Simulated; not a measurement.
wurtzite CdSe, (0001) cell, strained to MgSe (held in plane at the PBE lattice of wurtzite MgSe, whose stable form is rock salt): strain -2.87 and -2.87 % in plane, +2.39 % along the normal after relaxing.

```yaml
crystal:
  lattice:
    - [4.25704, 0.00000, 0.00000]
    - [-2.12852, 3.68671, 0.00000]
    - [0.00000, 0.00000, 7.32596]
  atoms:
    - { symbol: Cd, position: [0.33333, 0.66667, 0.00565] }
    - { symbol: Se, position: [0.33333, 0.66667, 0.37035] }
    - { symbol: Cd, position: [0.66667, 0.33333, 0.50565] }
    - { symbol: Se, position: [0.66667, 0.33333, 0.87035] }
```

Values marked by level come from PBE (plane waves to 420 eV, PAW); r2SCAN (plane waves to 500 eV, PAW); PBE with spin-orbit coupling (plane waves to 420 eV, PAW); HSE06 (plane waves to 420 eV, PAW); HSE06 with spin-orbit coupling (plane waves to 420 eV, PAW). Geometries and values that name no level are of the first. Values not marked SOC have no spin–orbit coupling; PBE gaps are too small against experiment. Its k-point mesh 9×9×4, Fermi–Dirac width 0.01 eV. HSE06 ran on meshes of its own (6×6×3); its edges and gaps are taken over the mesh and over extra points off it, mostly where PBE has its edges.

All levels ran on one geometry.

| level | mesh | gap (eV) | valence edge over the mean potential (eV) | conduction edge (eV) |
|---|---|---|---|---|
| PBE | 9×9×4 | 0.49 | 0.68 | 1.17 |
| r2SCAN | 9×9×4 | 0.97 | 0.38 | 1.35 |
| HSE06 | 6×6×3 | ? | ? | ? |
| PBE+SOC | 9×9×4 | 0.37 | 0.80 | 1.17 |
| HSE06+SOC | 6×6×3 | ? | ? | ? |

Q: Fill in the missing entries.

A: 
- HSE06, gap (eV): 1.41
- HSE06, valence edge over the mean potential (eV): 0.10
- HSE06, conduction edge (eV): 1.51
- HSE06+SOC, gap (eV): 1.27
- HSE06+SOC, valence edge over the mean potential (eV): 0.24
- HSE06+SOC, conduction edge (eV): 1.51
